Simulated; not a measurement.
# Short convergence ladders for LiI (I4mm, 2 atoms in the cell)

```yaml
crystal:
  lattice:
    - [0.00000, 3.02505, 3.02505]
    - [3.02505, 0.00000, 3.02505]
    - [3.02505, 3.02505, 0.00000]
  atoms:
    - { symbol: Li, position: [0.00826, 0.00826, 0.99174] }
    - { symbol: I, position: [0.50000, 0.50000, 0.50000] }
```

Base method: PBE (plane waves, PAW).

Base settings: basis.ecutwfc = 420 eV; kpoints.mp_grid.grid = 7 7 7; hamiltonian.xc = pbe; hamiltonian.pseudopotentials = {kind: paw} (the program's default PAW files); scf.occupations.method = fermi_dirac; scf.occupations.width = 0.05 eV.

The count of work is k-points × plane waves × bands × iterations; it is no time. 

**The cutoff for other potential files**

Level: DFT, PBE, plane waves, norm-conserving files (source: dft).

In this ladder: hamiltonian.pseudopotentials = {kind: nc, source: dft}.

The second cell is the first with its lattice scaled by 0.98.

The mesh stays at the base's, so the ladder's end is converged at best in this setting alone.

Only quantities that move along the ladder and can be compared are tabulated.

| basis.ecutwfc | free energy less the last step's (meV/atom) | energy of the compressed cell less the first (meV/atom) | pressure without the Pulay estimate (GPa) | gap on the mesh (eV) | count of work / last |
|---|---|---|---|---|---|
| 465 eV | 1409.15 | 4.50 | -25.86 | 4.261 | 0.11 |
| 570 eV | 454.67 | 6.85 | -11.70 | 4.226 | 0.14 |
| 725 eV | 61.11 | 3.40 | -2.79 | 4.200 | 0.21 |
| 880 eV | 3.80 | 3.57 | -0.54 | 4.192 | 0.28 |
| 1035 eV | 0.36 | 3.50 | -0.28 | 4.192 | 0.36 |
| 1240 eV | 0.15 | 3.49 | -0.28 | 4.192 | 0.47 |
| 1550 eV | 0.06 | 3.48 | -0.27 | 4.191 | 0.66 |
| 2070 eV | 0.00 | 3.48 | -0.27 | 4.191 | 1.0 |

Coarsest basis.ecutwfc that holds the gap on the mesh within 0.05 eV of the last step, with all finer ones: 570 eV, at 0.14 of the last step's count of work; the step before is off by 0.069 eV.

Coarsest basis.ecutwfc that holds the energy of the compressed cell less the first within 2 meV/atom of the last step, with all finer ones: 725 eV, at 0.21 of the last step's count of work; the step before is off by 3.4 meV/atom.

Coarsest basis.ecutwfc that holds the free energy within 1 meV/atom of the last step, with all finer ones: 1035 eV, at 0.36 of the last step's count of work; the step before is off by 3.8 meV/atom.

The energy difference between the two cells stays within 1 meV/atom of the last step's from 725 eV on, the total only from 1035 eV on: much of the error is common to both cells and cancels.

At the lowest cutoff the pressure without the Pulay estimate lies 25.6 GPa under the last step's, the usual sign of Pulay stress in an incomplete plane-wave basis.

**The relaxed cell against the cutoff**

On LiI (Fm-3m, 2 atoms in the cell): atoms on their sites.

In this ladder: relax = cell and atoms.

The mesh stays at the base's, so the ladder's end is converged at best in this setting alone.

Only quantities that move along the ladder and can be compared are tabulated.

```csv
basis.ecutwfc,relaxed volume (Å³/atom),relaxation steps
210 eV,28.280,70
250 eV,27.076,24
295 eV,27.313,9
355 eV,27.309,3
420 eV,27.311,3
505 eV,27.311,3
630 eV,27.310,3
840 eV,27.310,3
```

Coarsest basis.ecutwfc that holds the relaxed volume within 0.137 Å³/atom of the last step, with all finer ones: 295 eV; the step before is off by 0.23 Å³/atom.

At the lowest cutoff the cell relaxes to a volume 3.6 % larger than at the highest. The program relaxes on a stress corrected for the finite basis.

On the base run: the starting cell has typed, rounded lattice constants, without a prior relaxation at this level. Its lattice was rescaled by up to half a per cent. One atom was moved a little off its site on purpose. Spin-orbit coupling is off.

Keys are those of the program.
